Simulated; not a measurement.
**Unnamed-code run on AgCl (I4mm, 2 atoms in the cell): self-consistent single point**

Method: PBE (plane waves, PAW; the unnamed code).

Input:

Unnamed-code input:
```yaml
crystal:
  lattice:
    - [0.00000000, 2.76112500, 2.76112500]
    - [2.76112500, 0.00000000, 2.76112500]
    - [2.76112500, 2.76112500, 0.00000000]
  atoms:
    - { symbol: Ag, position: [0.00905400, 0.00905400, -0.00905400] }
    - { symbol: Cl, position: [0.50000000, 0.50000000, 0.50000000] }
basis:
  ecutwfc: 420.0
kpoints:
  mp_grid: { grid: [8, 8, 8] }
hamiltonian:
  xc: pbe
  pseudopotentials: { kind: paw }
scf:
  occupations: { method: fermi_dirac, width: 0.02 }
output:
  forces: true
  eigenvalues: true
  stress: true
```

Output (repeated stretches shortened):

```
WARN dft: RAYON_NUM_THREADS=1 ignored (pool sized by the plan → 1); use --threads N
Pseudopotentials: kind: paw
Pseudopotential: Ag, paw, valence charge 19
Pseudopotential: Cl, paw, valence charge 7
Crystal: 2 atoms, lattice volume = 42.101 Å³
Basis set: ecut = 420 eV, 869 PW (Γ), exchange–correlation on 54×54×54 points (8 copies of the dense FFT grid, shifted against one another)
Bands: 17, of which v1, the nominal top of the filled ones, is band 13 counted from 1 (12 counted from 0)
Symmetry: 8 space group operations
Space group: I4mm (ITA 107), of the structure as read, at distance tolerance 3.5e-5 Å
k-points: 59 of 512 (time reversal used)
Initial density: superposition of atomic densities (neutral atoms: chi_scale 0, normalization atom), corrected by the library's trained network
Initial wavefunctions: pseudopotential atomic-orbital guess
Eigensolver: davidson
Functional: x = pbe(κ = 0.804, μ = 0.2195149727645171), c = pbe(β = 0.06672455060314922)
SCF iter   1: F=—  HF=-8670.882151 eV  |F-HF|=—  |Δ(HF+E_count)|=         —  Δρ=6.33e-4  dr2=1.07e-4  ethr=1.77e-3  ⟨swp⟩=5.4  Hψ=4895  notcnv=0
all-band conjugate gradients solve this SCF's bands
preconditioner: auto → none
SCF iter   2: F=—  HF=-8670.882852 eV  |F-HF|=—  |Δ(HF+E_count)|=   7.01e-4  Δρ=2.46e-4  dr2=1.55e-5  ethr=4.12e-7  ⟨swp⟩=2.9  Hψ=2573  notcnv=0
SCF iter   3: F=—  HF=-8670.882858 eV  |F-HF|=—  |Δ(HF+E_count)|=   6.46e-6  Δρ=1.34e-4  dr2=2.96e-6  ethr=5.95e-8  ⟨swp⟩=2.0  Hψ=1477  notcnv=0
SCF iter   4: F=—  HF=-8670.882864 eV  |F-HF|=—  |Δ(HF+E_count)|=   5.91e-6  Δρ=5.37e-5  dr2=5.29e-7  ethr=1.14e-8  ⟨swp⟩=2.1  Hψ=1457  notcnv=0
iter 5 did not close the SCF: its close was put off for the readings that it lacked (scf_convergence_deferred on its scf_iter line)
SCF iter   5: F=-8670.882865 eV  HF=-8670.882865 eV  |F-HF|=7.23e-8  |Δ(HF+E_count)|=   1.34e-6  Δρ=1.16e-5  dr2=2.44e-8  ethr=2.04e-9  ⟨swp⟩=2.0  Hψ=1534  notcnv=0
SCF iter   6: F=-8670.882865 eV  HF=-8670.882865 eV  |F-HF|=5.15e-9  |Δ(HF+E_count)|=   7.92e-8  Δρ=3.20e-6  dr2=2.24e-9  ethr=9.38e-11  ⟨swp⟩=2.0  Hψ=3402  notcnv=0
SCF 1 converged in 6 iterations: F = -8670.882865 eV  dr2 = 2.24e-9
SCF converged after 6 iterations
Free energy (F): -8670.882865 eV
Harris-Foulkes:  -8670.882865 eV  (|F-HF|=5.15e-9)
Internal energy: -8670.882865 eV  (E = F + TS)
E sigma→0 (E₀):  -8670.882865 eV
Fermi energy:    8.803800 eV
--- Per-component energies (eV) ---
  E_band       = -354.032782
  E_kinetic    = 689.651358
  E_local      = -3191.096148  (includes V_loc(G=0)·N_el)
  E_nonlocal   = 112.605862
  E_hartree    = 1401.527370
  E_xc         = -290.224163
  E_vxc        = -354.510451  (∫ρ·V_xc dr)
  E_paw        = -4564.814245  (= ΣΔE_a)
  E_vpaw       = -413.736376  (= ΣTr[D̂ρ^β])
  E_aug_tail   = 0.000408  (compensation charges beyond the density's cutoff)
  E_ewald      = -2828.533307
  E_smearing   = -0.000000  (= −TS)
  E_closure    = 0.000000  (closes the sum)
  Σ components = -8670.882865   (vs F -8670.882865, Δ=0.00e0)
--- Forces (eV/Å), atoms counted from 1 ---
  atom   1  Ag     0.00000000     0.00000000    -0.06436588
  atom   2  Cl     0.00000000     0.00000000     0.06438167
  max |Σ_I F_I| component: 1.58e-5 eV/Å
--- Stress (GPa, compression-positive) ---
        2.289524       0.000000       0.000000
        0.000000       2.289524       0.000000
        0.000000       0.000000       2.416168
  P = ⅓ Tr σ = 2.3317 GPa (23.317 kbar)
  The stress holds the Pulay correction. Without it, at fixed plane waves, as pw.x and ABINIT print it: P = 2.2937 GPa
--- Band table (eV; the first three rows and the last of 59) ---
  k-point 0: bands = ["-81.4153", "-44.9522", "-44.9517", "-44.9517", "-6.9104", "5.7145", "5.7678", "5.7678", "5.8310", "5.8725", "6.0168", "6.0168", "6.1096", "9.2352", "19.0030", "19.0030", "19.0032"]
  k-point 1: bands = ["-81.4153", "-44.9525", "-44.9519", "-44.9517", "-6.8479", "5.0490", "5.1629", "5.2063", "5.8849", "5.8851", "6.1203", "6.7350", "6.7548", "9.9544", "17.7196", "18.7104", "18.7168"]
  k-point 2: bands = ["-81.4152", "-44.9534", "-44.9522", "-44.9519", "-6.6908", "4.0543", "4.5827", "4.5829", "6.0148", "6.0149", "6.2778", "7.5066", "7.5145", "11.2785", "16.1045", "17.4382", "17.4457"]
  k-point 58: bands = ["-81.4152", "-44.9551", "-44.9529", "-44.9529", "-6.4377", "3.9075", "5.2023", "5.2023", "5.4948", "6.0672", "6.3308", "6.3308", "6.4237", "10.6842", "16.2700", "17.0133", "19.9156"]
```

The run converged in 6 iterations.

The starting cell has typed, rounded lattice constants, without a prior relaxation at this level. Its lattice was rescaled by up to half a per cent. One atom was moved a little off its site on purpose. The unnamed code's pressure includes its estimate of the finite-basis (Pulay) stress.
